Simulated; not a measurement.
**Mg2Sn, pressure series**

Consider Mg₂Sn (space group Fm-3m, No. 225; a = 6.762 Å).

Cell and atoms are relaxed at each pressure.

Level of theory: Kohn–Sham DFT with the r2SCAN functional, run with PAW and 500 eV plane waves, scalar-relativistic without spin-orbit coupling.

Q: Only one of these has no band gap. Which?
A) pressure 1.8 GPa
B) pressure 18 GPa
C) pressure 9 GPa
D) pressure 30 GPa

A: D, pressure 30 GPa. Computed: pressure 9 GPa: 0.26 eV; pressure 30 GPa: zero; pressure 18 GPa: 0.14 eV; pressure 1.8 GPa: 0.26 eV

Load acts through the strain it causes; cell and atoms are relaxed under it. Stability against distortions was not tested. Competing high-pressure phases were not computed.
